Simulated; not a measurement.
Ba2TaBiO6: element substitutions

The parent structure is Ba2TaBiO6 (space group C2/m, No. 12; a = 10.3873 Å, b = 6.0086 Å, c = 6.0860 Å, α = γ = 90.00°, β = 125.20°; relaxed here from a cell in a computed database, its experimental status unchecked).

Each row replaces one element on all its sites; cell and atoms are relaxed.

Level of theory: PBEsol (plane waves to 420 eV, PAW, without spin-orbit coupling).

```tsv
change	density	shortest interatomic distance
base	8.14 g/cm³	1.994 Å
Ba → Be	6.88 g/cm³	1.506 Å
O → Te	6.77 g/cm³	2.769 Å
O → C	7.17 g/cm³	2.085 Å
```

Stability against distortions was not tested. As relaxed here, TaBe2BiO6, Ba2TaBiTe6 and Ba2TaBiC6 are hypothetical phases, not in the database extracts checked. The final runs are not spin-polarised. TaBe2BiO6 kept the space group but changed shape markedly on relaxing: Be ends with only three close O neighbours (1.51 to 1.56 Å), so it has left the parent's perovskite-like coordination. Ba2TaBiC6 relaxed to the cubic double perovskite (Fm-3m), without the parent's octahedral tilts. Ba2TaBiTe6 and Ba2TaBiC6 have a high density of states at the Fermi level and may be magnetic at this level.

The program is a first-principles code.
